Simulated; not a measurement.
Point defect Al on the Si site + 1 H in 4H silicon carbide

Computed with PBE, PAW (plane waves to 420 eV). Set-up: 96-site cell; 2×2×2 shifted k-points; start: the Si(k) site; H at the bond centre; finite-size errors of tenths of an eV; flagged in the runs: a host whose relaxation on this sampling wasn't shown to rest.

Neighbours after relaxation, in Å: of the Al atom: H 1.71, C 1.91, C 1.92, C 1.97, C 2.31; of the H atom: C 1.11, Al 1.71, Si 2.10, C 2.13, Si 2.18, C 2.50.

Formation energies E_f are those of the neutral cell. Chemical conditions: C-rich (Δμ(Si) = -0.41 eV, Δμ(H) = -0.32 eV, Δμ(Al) = -0.16 eV, bounded by CH4 molecule, Al4C3 (R-3m); only phases computed here count, gases as isolated molecules at 0 K). Reference phases: Al: fcc Al, H: H2 molecule in a box, Si: silicon.

| charge | moment (μB) | largest move off a lattice site (Å) | E_f, C-rich (eV) |
|---|---|---|---|
| 0 | not spin-polarised | 0.28 | 1.91 |

No other site or start that was run ended lower by more than 0.1 eV.

Flagged in the runs: a host whose relaxation on this sampling wasn't shown to rest.
